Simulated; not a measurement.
## The (110) surface of fcc Pt in its 1x1 cell (the real clean face reconstructs), outermost plane spacing 1.40 Å in the ideal cut

Method: PBE (plane waves to 420 eV, PAW).

Model: 8-atom slab, 9.8 Å thick at the start (thin: gaps and levels are the slab's own), 13x10x1 mesh, Fermi-Dirac 0.1 eV, dipole correction, all atoms relaxed; symmetry of the start imposed; no spin, no spin-orbit, no U.

| Item | Result |
|---|---|
| surface energy (mean of both faces) | 1.90 J/m² |
| surface energy before relaxation | 2.03 J/m² |
| work function of the top face | 5.27 eV |
| energy released by relaxation | 0.19 eV |
| cost | about 4 core-minutes (a rough figure) |
